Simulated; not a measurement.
A computed series for Al2Pt: response to strain

Consider Al$_{2}$Pt (space group Fm-3m, No. 225; a = 5.947 Å; relaxed with 0.1 eV smearing). Axes: x, y, z lie along the cube axes.

Strains are applied to the cell and any free atomic positions relax; under biaxial strain the out-of-plane vector relaxes too.

Method: PBE, scalar-relativistic without spin-orbit coupling.

```csv
"biaxial strain, plane normal [111], relaxed out of plane (%)",out-of-plane strain (%)
0,0.00
0.42,-0.43
0.83,?
1.25,-1.25
1.67,-1.66
2.08,-2.05
2.5,-2.44
```

Fit ε⊥ = −νε + γε² (strains in %) to the rows shown and predict the withheld row.

Least squares on the printed values gives ν = 1.03 (the biaxial Poisson response) and γ = 0.021 (largest residual 0.00 %); this predicts -0.84 %, and the run gives -0.84 %, in agreement.

Whether these cells are dynamically stable was not tested. All final runs are without spin polarisation.
